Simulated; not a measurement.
```yaml
crystal:
  lattice:
    - [1.44775, -5.23112, -4.45599]
    - [4.38467, 1.77709, 4.43921]
    - [-4.38876, -5.20751, 1.44453]
  atoms:
    - { symbol: Mo, position: [0.85819, 0.26511, 0.87026] }
    - { symbol: Mo, position: [0.95595, 0.12638, 0.41634] }
    - { symbol: Ru, position: [0.41636, 0.12387, 0.96231] }
    - { symbol: Mo, position: [0.50025, 0.98340, 0.51623] }
    - { symbol: Mo, position: [0.71298, 0.48981, 0.75583] }
    - { symbol: Mo, position: [0.84019, 0.38121, 0.32022] }
    - { symbol: Ru, position: [0.27756, 0.36489, 0.81371] }
    - { symbol: Ru, position: [0.41395, 0.26402, 0.37969] }
    - { symbol: Mo, position: [0.61076, 0.75104, 0.65618] }
    - { symbol: Ru, position: [0.70292, 0.62376, 0.21312] }
    - { symbol: Mo, position: [0.99560, 0.98019, 0.96425] }
    - { symbol: Ru, position: [0.15485, 0.62639, 0.67553] }
    - { symbol: Ru, position: [0.28325, 0.50000, 0.22882] }
    - { symbol: Ru, position: [0.56771, 0.89706, 0.09727] }
    - { symbol: Mo, position: [0.05972, 0.87891, 0.53551] }
    - { symbol: Ru, position: [0.14976, 0.74396, 0.09473] }
```

Method: PBE (plane waves to 420 eV, PAW). Scalar-relativistic, without spin–orbit coupling; the runs are not spin-polarised. Its k-point mesh 5×6×5, Fermi–Dirac width 0.05 eV.

Question: The alloy cell above is already relaxed. Work out from it the composition, the volume per atom and the bond lengths, and say whether it still has the body-centred cubic structure in which it started.

Answer: A 16-atom cell of (Mo,Ru) started in the body-centred cubic structure, site fractions Mo 0.500, Ru 0.500, short-range order before relaxation +0.12 in the first shell of the body-centred cubic sites (0 is random, a negative value favours unlike neighbours; the relaxed cell has other neighbour shells, so the value doesn't carry over to it), space group P1 at the end.
| Property | Value |
|---|---|
| volume per atom | 14.95 Å³ |
| Mo–Ru bonds | 2.894 Å on average, from 2.615 to 3.635 (55) |
| Mo–Mo bonds | 2.851 Å on average, from 2.555 to 3.227 (27) |
| Ru–Ru bonds | 2.759 Å on average, from 2.583 to 3.224 (25) |
| check of the structure type | not passed: over a tenth of the atoms count other neighbours than the ideal type within 1.2 times their shortest bond (scaled by covalent radii), so no mixing enthalpy is given |
